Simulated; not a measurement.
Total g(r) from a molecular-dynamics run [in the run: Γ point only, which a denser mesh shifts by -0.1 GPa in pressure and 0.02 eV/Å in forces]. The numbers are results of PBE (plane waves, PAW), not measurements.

```
r (Å) | g(r)
     1.02 |  0.00
     1.14 |  0.00
     1.26 |  0.00
     1.38 |  0.00
     1.50 |  0.00
     1.62 |  0.02
     1.74 | ################# 1.16
     1.86 | ############ 0.85
     1.98 | ############################## 2.05
     2.10 | ############# 0.89
     2.22 | ### 0.22
     2.34 | ######## 0.55
     2.46 | ########### 0.78
     2.58 | ################# 1.16
     2.70 | ######################## 1.65
     2.82 | ###################### 1.48
     2.94 | ################### 1.33
     3.06 | ################# 1.14
     3.18 | ############ 0.83
     3.30 | ########## 0.69
     3.42 | ############ 0.85
     3.54 | ############ 0.85
     3.66 | ############## 0.94
     3.78 | #################### 1.38
     3.90 | ################### 1.33
     4.02 | ############ 0.81
     4.14 | ########## 0.66
     4.26 | ############# 0.86
     4.38 | ############## 0.94
     4.50 | ############# 0.91
     4.62 | ################ 1.11
     4.74 | ################### 1.31
     4.86 | ################### 1.28
```

**Question.** Which system gave this curve?
A. BN (wurtzite; a metastable form), crystal, 316 K
B. Li2S (antifluorite type), crystal, 299 K
C. Al (fcc), crystal, 296 K, 9.9 GPa
D. PbTiO3 (tetragonal perovskite), crystal, 534 K

**Answer.** D, PbTiO3 (tetragonal perovskite), crystal, 534 K
